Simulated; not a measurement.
The parent structure is MgSe in the rock salt structure (space group Fm-3m, No. 225; a = 5.472 Å).

Structures relaxed with Kohn–Sham DFT with the r2SCAN functional, run with PAW and 500 eV plane waves, no SOC.

Base:

Simulated powder pattern, Mo Kα, λ = 0.71073 Å (kinematic, ideal powder, no thermal factors, no anomalous dispersion; the 14 strongest lines at most, above 2 %, up to 2θ = 40°):

```
2θ (°)  I/Imax (%)    hkl
------  ----------  -----
12.92           50  (111)
14.93          100  (200)
21.17           77  (220)
24.88           26  (311)
26.00           28  (222)
30.11           13  (400)
32.89           11  (331)
33.77           37  (420)
37.10           27  (422)
39.44          8.7  (511)
```

After one change:

Simulated powder pattern, Mo Kα, λ = 0.71073 Å (kinematic, ideal powder, no thermal factors, no anomalous dispersion; the 14 strongest lines at most, above 2 %, up to 2θ = 40°):

```
2θ (°)  I/Imax (%)
------  ----------
8.68            19
12.23           16
13.62           33
14.06           24
15.73           59
15.91           30
16.13          100
20.19           17
22.60           77
23.43           19
26.49           16
27.44           16
28.35           21
35.82           18
```

**Question.** Name the change that was made.
A. x(O) = 0.75, 8 atoms, I4/mmm
B. x(O) = 0.25, 8 atoms, Cmmm
C. x(O) = 0.25, 8 atoms, Pm-3m
D. x(O) = 0.333, 6 atoms, Immm

**Answer.** D, x(O) = 0.333, 6 atoms, Immm. Its volume per atom is 16.68 Å³ against 20.48 Å³, and its space group is Immm (No. 71).

These are small ordered cells, not random alloys; other orderings at the same x differ. Stability against distortions was not tested.
